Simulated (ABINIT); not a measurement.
Input and output of a self-consistent single point for CsCl (Pm-3m, 2 atoms in the cell) (ABINIT).

Method: PBE, spin-orbit coupling, PAW (JTH v2.0 PBE PAW) (plane waves; ABINIT).

```
CELL_PARAMETERS angstrom
      4.11594     0.00000     0.00000
      0.00000     4.11594     0.00000
      0.00000     0.00000     4.11594
ATOMIC_POSITIONS crystal
  Cs 0.00000 0.00000 0.00000
  Cl 0.50000 0.50000 0.50000
```

Reference input (self-consistent single point, DFT, PBE, plane waves, PAW (JTH v2.0 PBE PAW)): pseudos = [Cs.GGA_PBE-JTH.xml, Cl.GGA_PBE-JTH.xml]; ecut = 52 Ry; pawecutdg = 104 Ry; pawxcdev = 0; ixc = 11; occopt = 3; tsmear = 0.00036749 Ha; ngkpt = 4 4 4; nshiftk = 1; shiftk = 0 0 0; potentials = JTH v2.0 PBE PAW; nband = 13. This run's input differs from it in these lines:

```diff
@@ -19,6 +19,8 @@
 ixc 11
+nspinor 2
+nspden 1
 occopt 3
 tsmear 0.00036749
-nband 13
-kptopt 1
+nband 28
+kptopt 4
 ngkpt 4 4 4
```

Log, with long lists cut:

```
--- !BeginCycle
solver: {iscf: 17, nstep: 100, nline: 4, wfoptalg: 10, }
tolerances: {tolvrs: 1.00E-10, }
...

     iter   Etot(hartree)      deltaE(h)  residm     nres2
 ETOT  1  -35.710296935780    -3.571E+01 3.544E-02 2.285E+00
 ETOT  2  -35.731671316871    -2.137E-02 4.870E-03 3.985E-01
 ETOT  3  -35.730957654812     7.137E-04 1.781E-03 1.573E-01
 ETOT  4  -35.730610392914     3.473E-04 9.241E-04 9.036E-03
 ETOT  5  -35.730652948972    -4.256E-05 7.422E-05 2.546E-04
   [... 2 lines left out ...]
 ETOT  8  -35.730655299736    -1.056E-08 2.284E-05 1.014E-07
 ETOT  9  -35.730655300154    -4.180E-10 7.532E-06 2.625E-09
 ETOT 10  -35.730655300162    -8.271E-12 1.174E-05 1.056E-10
 ETOT 11  -35.730655300167    -5.272E-12 3.936E-06 3.953E-11
 At SCF step   11       nres2   =  3.95E-11 < tolvrs=  1.00E-10 =>converged.

 Cartesian components of stress tensor (hartree/bohr^3)
  sigma(1 1)= -3.57714054E-05  sigma(3 2)=  0.00000000E+00
  sigma(2 2)= -3.57714054E-05  sigma(3 1)=  0.00000000E+00
  sigma(3 3)= -3.57714054E-05  sigma(2 1)=  0.00000000E+00

 ----iterations are completed or convergence reached----

 reduced coordinates (array xred) for    2 atoms
       0.000000000000      0.000000000000      0.000000000000
       0.500000000000      0.500000000000      0.500000000000
 cartesian forces (eV/Angstrom) at end:
    1     -0.00000000000000    -0.00000000000000    -0.00000000000000
    2     -0.00000000000000    -0.00000000000000    -0.00000000000000
 frms,max,avg= 0.0000000E+00 0.0000000E+00   0.000E+00  0.000E+00  0.000E+00 e/A
   [... lines left out ...]
 Fermi (or HOMO) energy (eV) =   4.23802   Average Vxc (eV)=  -8.44334
   [... lines left out ...]
'-kT*entropy'       :  2.50876363294884E-16
total_energy        : -3.57306564139394E+01
total_energy_eV     : -9.72280607249475E+02
...

-Cartesian components of stress tensor (GPa)         [Pressure=  1.0524E+00 GPa]
- sigma(1 1)= -1.05243091E+00  sigma(3 2)=  0.00000000E+00
- sigma(2 2)= -1.05243091E+00  sigma(3 1)=  0.00000000E+00
- sigma(3 3)= -1.05243091E+00  sigma(2 1)=  0.00000000E+00

 Calculation completed.
```

The run converged in 11 iterations. Against the reference run the pressure moves little (1.06 to 1.05 GPa) and the gap on the mesh goes from 5.282 to 5.214 eV.

The starting cell comes from a database of computed structures (which also holds hypothetical and non-ambient phases and stackings), without a prior relaxation at this level. Its lattice was rescaled by a random factor within 2.5 % of one.

Cost on one core of a shared machine: under a minute.
